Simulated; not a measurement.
A 65-atom cell of H interstitial started on C in diamond, charge +1, off equilibrium (a step of a relaxation). Calculation: PBE, PAW (plane waves to 420 eV). 2×2×2 shifted k-points, no spin polarisation. The relaxation began from host sites, with small random moves. Other starts of this defect can end lower.

```
65
Lattice="7.143 0.000 0.000 0.000 7.143 0.000 0.000 0.000 7.143" Properties=species:S:1:pos:R:3 pbc="T T T"
C     -0.027     0.001    -0.053
C     -0.015     1.758     1.837
C      0.862     0.852     0.924
C      0.886     2.677     2.684
C      1.764    -0.055     1.775
C      1.730     1.775     0.018
C      2.678     0.892     2.688
C      2.674     2.685     0.889
C      0.053     0.017     3.593
C     -0.020     1.841     5.344
C      0.837     0.889     4.486
C      0.856     2.654     6.210
C      1.784    -0.060     5.353
C      1.786     1.778     3.566
C      2.628     0.918     6.230
C      2.674     2.681     4.472
C      0.026     3.608    -0.041
C     -0.059     5.368     1.794
C      0.928     4.444     0.848
C      0.837     6.263     2.662
C      1.781     3.569     1.793
C      1.803     5.365     0.057
C      2.673     4.471     2.677
C      2.679     6.203     0.930
C      0.007     3.570     3.577
C      0.040     5.387     5.390
C      0.915     4.515     4.488
C      0.950     6.270     6.249
C      1.836     3.591     5.331
C      1.776     5.301     3.554
C      2.641     4.511     6.250
C      2.700     6.241     4.520
C      3.554    -0.052     0.025
C      3.564     1.790     1.789
C      4.474     0.855     0.847
C      4.466     2.676     2.687
C      5.342    -0.051     1.814
C      5.338     1.772    -0.055
C      6.212     0.893     2.633
C      6.213     2.645     0.859
C      3.572    -0.003     3.563
C      3.517     1.763     5.348
C      4.439     0.946     4.455
C      4.426     2.708     6.285
C      5.407    -0.014     5.388
C      5.398     1.762     3.609
C      6.284     0.909     6.203
C      6.299     2.712     4.454
C      3.569     3.566     0.006
C      3.589     5.300     1.783
C      4.464     4.420     0.934
C      4.517     6.251     2.650
C      5.367     3.549     1.841
C      5.330     5.329    -0.045
C      6.223     4.412     2.685
C      6.251     6.197     0.866
C      3.564     3.569     3.576
C      3.568     5.301     5.376
C      4.476     4.407     4.451
C      4.512     6.286     6.251
C      5.348     3.547     5.303
C      5.326     5.345     3.522
C      6.270     4.517     6.272
C      6.244     6.223     4.518
H     -0.648    -0.576    -0.587
```

Problem. Which atoms (counted from 1) feel the largest forces, and how much energy is released by the end of this relaxation?

Solution. 
```tsv
atom	Fx	Fy	Fz	size (eV/Å)
C1	5.51	3.48	4.36	7.84
H65	-3.02	-3.03	-2.01	4.72
C37	1.39	2.39	-3.26	4.27
C9	-3.65	-0.95	-0.81	3.86
C52	-3.13	-1.42	1.47	3.74
C45	-2.52	1.21	-2.38	3.67
```
Relaxation lowers the energy by 4.99 eV.
